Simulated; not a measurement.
The parent structure is GaP in the zinc blende structure (space group F-43m, No. 216; a = 5.506 Å). Axes: x, y, z lie along the cube axes.

Computed with PBE (PAW; 420 eV plane waves; scalar-relativistic without spin-orbit coupling).

Perturbation: uniaxial strain ε_zz = +1.00 %, all other strain components held at zero, atoms relaxed at fixed cell.

### Question
Predict the stress tensor and what it implies for the stiffness.

### Answer
Stress of the strained cell less that of the base (GPa, compression positive):
```
  -0.50    0.00    0.00
   0.00   -0.50    0.00
   0.00    0.00   -1.24
```

Then −Δσ_ii/ε with ε = 0.0100 gives relaxed-ion elastic constants: C33 ≈ 124 GPa, C13 ≈ 50 GPa and C23 ≈ 50 GPa.

Whether these cells are dynamically stable was not tested.
